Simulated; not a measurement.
# Worked sum: energy of one form of Li over another

We look at the energy of one form of Li over another. The value is E(A) − E(B), in meV per atom.

A: Li (diamond, Fd-3m), 2 atoms in the cell; this is a structure built by hand that this text hasn't matched to a measured one.
```
Li
1.0
    0.00000     2.95979     2.95979
    2.95979     0.00000     2.95979
    2.95979     2.95979     0.00000
Li
2
Direct
  0.75000   0.75000   0.75000
  0.50000   0.50000   0.50000
```

B: Li (bcc, Im-3m), 1 atom in the cell. Conventional cell: a = b = c = 3.4337 Å, α = β = γ = 90.00°.

Method: PAW, neutral cells at 0 K with nuclei at rest, on structures from PBE. The program runs with its default PAW set. Other levels take these structures. The lattices are those relaxed with PBE, so at other levels the solids can be strained, which adds to the spread. A dispersion term (D3(BJ), or D4 for r2SCAN) was computed beside these levels and is taken off wherever the name lacks it. No phonons were computed, so the higher form may be unstable once its symmetry is let go.

Total energies of the cells in eV, at zero smearing width. They compare only within one column; the weights balance every element.

| cell | atoms | weight | PBE | r2SCAN+D4 |
|---|---|---|---|---|
| A: Li (diamond) | 2 | +1 | -408.34451 | -409.23012 |
| B: Li (bcc) | 1 | −2 | -204.68680 | -205.13993 |

PBE: (-408.34451) − 2 × (-204.68680) = 1.029 eV; dividing by 2 atoms gives 515 meV/atom.

r2SCAN+D4: (-409.23012) − 2 × (-205.13993) = 1.050 eV; dividing by 2 atoms gives 525 meV/atom.

What follows from the PBE value: Against the thermal energy at 300 K, k_BT = 25.9 meV, the difference of 514.5 meV per atom is 20 k_BT. To turn the order at 1000 K, where k_BT = 86.2 meV, the higher one would need 6.0 k_B per atom more entropy.
